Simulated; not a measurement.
Given:

End structure of O on the 1x1 (110) surface of zinc-blende GaAs (cut with top plane As + Ga), one in a 2x1 cell, started at the site 'top Ga':

```yaml
crystal:
  lattice:
    - [8.12558, 0.00000, 0.00000]
    - [0.00000, 5.74565, 0.00000]
    - [0.00000, 0.00000, 27.50000]
  atoms:
    - { symbol: As, position: [0.00000, 0.76212, 0.34384] }
    - { symbol: As, position: [0.50000, 0.76212, 0.34384] }
    - { symbol: Ga, position: [0.25000, 0.55290, 0.36878] }
    - { symbol: Ga, position: [0.75000, 0.55290, 0.36878] }
    - { symbol: As, position: [0.25000, 0.22684, 0.42632] }
    - { symbol: As, position: [0.75000, 0.22684, 0.42632] }
    - { symbol: Ga, position: [0.00000, 0.97491, 0.42348] }
    - { symbol: Ga, position: [0.50000, 0.97491, 0.42348] }
    - { symbol: As, position: [0.00072, 0.73582, 0.50050] }
    - { symbol: As, position: [0.49928, 0.73582, 0.50050] }
    - { symbol: Ga, position: [0.25000, 0.48176, 0.49969] }
    - { symbol: Ga, position: [0.75000, 0.48447, 0.49928] }
    - { symbol: As, position: [0.25000, 0.20747, 0.57154] }
    - { symbol: As, position: [0.75000, 0.22354, 0.57095] }
    - { symbol: Ga, position: [0.99253, 0.96173, 0.57945] }
    - { symbol: Ga, position: [0.50747, 0.96173, 0.57945] }
    - { symbol: As, position: [0.97695, 0.77999, 0.66107] }
    - { symbol: As, position: [0.52305, 0.77999, 0.66107] }
    - { symbol: Ga, position: [0.25000, 0.51068, 0.63134] }
    - { symbol: Ga, position: [0.75000, 0.53734, 0.63006] }
    - { symbol: O, position: [0.25000, 0.71664, 0.67946] }
```

Model: 21-atom slab, 8.6 Å thick at the start under the adsorbate (thin: gaps and levels are the slab's own), 3x4x1 mesh, Fermi-Dirac 0.01 eV, dipole correction, single point; on the structure that PBE left under its start's symmetry; spin-polarised, no spin-orbit, no U, no dispersion correction. The starting moment vanished. The program's check for a lower electronic state was not made.

A negative adsorption energy means that the adsorbate is more stable on the surface than in its reference.

Q: Estimate the adsorption energy against ½ O2(g) at the same level that r2SCAN, at the PBE geometry and the start's symmetry returns for this input.

A: 0.72 eV

Q: What is the computed change of the step from the bottom to the top vacuum level, against the clean slab (r2SCAN, at the PBE geometry and the start's symmetry)?

A: 0.62 eV
